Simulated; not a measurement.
# MgSe (F-43m, No. 216, 2 atoms in the cell; start mp-13031; a measured phase of this formula has another space group)

Calculation: LDA (PAW).

Numerical settings: plane-wave cutoff 520 eV, 10×10×10 k mesh, Fermi–Dirac smearing 0.01 eV, scalar-relativistic PAW data made under PBE.

Cell (relaxed with PBEsol):

```
MgSe
1.0
    0.00000     2.96854     2.96854
    2.96854     0.00000     2.96854
    2.96854     2.96854     0.00000
Mg Se
1 1
Direct
  0.00000   0.00000   0.00000
  0.75000   0.75000   0.75000
```

```
Item                Result
--------  ----------------
band gap  2.40 eV (direct)
```

Note: cell and atoms aren't relaxed at this level (pressure -1.6 GPa).

Spin–orbit coupling is not included.

Computed values are for the static lattice.

A start named mp-… is a Materials Project structure, which need not be a measured phase.
